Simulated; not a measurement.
**NiGe under a change: biaxial strain −1.06 %, plane normal [001], relaxed out of plane**

Take NiGe (space group Pnma, No. 62; a = 5.326 Å, b = 3.442 Å, c = 5.802 Å; non-magnetic) as the base. Axes: x, y, z lie along a, b, c of the conventional cell.

Perturbation: compressive biaxial strain of 1.06 % in the plane normal to [001], as in epitaxy on a mismatched substrate; the out-of-plane cell vector and the atoms relax.

All numbers come from DFT with r2SCAN, PAW potentials and a 500 eV plane-wave cutoff, spin-orbit coupling left out, earlier PAW set. Γ-centred 9×14×8 mesh along a, b, c, Fermi–Dirac width 0.05 eV, for both cells.

The space group stays Pnma (No. 62) and the shortest interatomic distance falls by 0.005 Å, from 2.325 Å to 2.320 Å. The pressure (mean of the normal stresses, compression positive) goes from zero to 1.8 GPa and the band gap is still zero. The out-of-plane strain is +1.21 % (rough).

Without a gap, meshes like the base's 9×14×8 leave anisotropic stresses uncertain by several tenths of a GPa, and small strain energies with them. Whether these cells are dynamically stable was not tested. Starting moments died away, wholly or in part, for the base; another magnetic solution may exist. All final runs are without spin polarisation.
